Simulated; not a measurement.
For HfO2 (P4₂/nmc, No. 137; start mp-1018721; high-temperature phase), PBEsol (PAW) gives:

- equilibrium lattice constant a = 3.567 Å
- lattice parameter c = 5.165 Å

Task: What does PBE-D3(BJ) (plane waves, PAW) give for the same quantities?

Result: 
- lattice constant a: 3.587 Å (goes up by 0.6 %)
- lattice parameter c: 5.212 Å (goes up by 0.9 %)

Changes are worked out from the printed values.

Unless a cell is named, each level is at its own relaxed cell (PBEsol 10.95, PBE-D3(BJ) 11.18 Å³/atom).

Levels without +SOC leave out spin–orbit coupling, which shifts energies and cells of such heavy elements.

Caveats: the relaxation could not lower the start's symmetry, so the cell can be a saddle point above a distorted one (PBEsol, PBE-D3(BJ)). The program's density-functional and Hartree–Fock values are scalar-relativistic unless marked +SOC, with PAW data made under PBE.

A start named mp-… is a Materials Project structure, which can be a computed phase never made.
